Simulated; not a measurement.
Antifluorite Na₂O, treated with PBEsol (PAW).

Run with plane-wave cutoff 520 eV, 10×10×10 k mesh, Fermi–Dirac smearing 0.01 eV, scalar-relativistic PAW data made under PBE.

The cell has the measured lattice: a = b = c = 5.550 Å, α = β = γ = 90.00°.

### Question
Predict the band gap and smallest direct gap on the k points sampled.

### Answer

band gap: 1.92 eV
smallest direct gap on the k points sampled: 1.92 eV

Note: cell and atoms aren't relaxed at this level (pressure -0.7 GPa).

The result took about 6 core-seconds (a rough figure).
